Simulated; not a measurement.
Effect of W vacancy on WS2

Consider a 12-atom supercell of WS2 in the 2H-MoS2 type structure (space group P6_3/mmc, No. 194; a = 3.115 Å, c = 11.773 Å; layered, stacked along the Cartesian z axis) at its relaxed geometry.

The change: one W atom is removed, atoms relaxed at fixed cell, starting from a slightly rattled geometry.

Computed with PBEsol-D3(BJ)/PAW, without spin-orbit coupling, earlier PAW set. k-mesh 5×8×2 (Γ-centred); smearing 0.01 eV (Fermi–Dirac).

```json
{
  "pressure": "1.1 GPa (base 0.0 GPa)",
  "largest_displacement_of_a_host_atom_from_its_site_in_the_perfect_cell": "0.73 Å (after taking out the small rigid shift of the whole lattice)"
}
```

Final structure:

```
W3S8
1.0
    4.67234    -2.69758     0.00000
    1.55745     2.69758     0.00000
    0.00000     0.00000    11.77332
W S
3 8
Direct
  0.35737   0.04555   0.22969
  0.16203   0.49862   0.75249
  0.66227   0.99722   0.75267
  0.82938   0.49542   0.61866
  0.32913   0.99990   0.61959
  0.09180   0.55066   0.14607
  0.65242   0.03992   0.10654
  0.29265   0.55800   0.38613
  0.64558   0.80486   0.37536
  0.82947   0.49795   0.88570
  0.32718   0.99841   0.88657
```

Cost of the whole job for the changed cell (relaxation, final SCF and bands): about 17 core-minutes (a rough figure).

Other magnetic orders, which the real material may have, were not ruled out. The cell is small, so the values are those of an ordered compound at a high defect concentration; dilute-limit values will differ. Starting moments died away, wholly or in part, for W vacancy; another magnetic solution may exist. The defect cell is spin-polarised and ends with 0.0 μB.
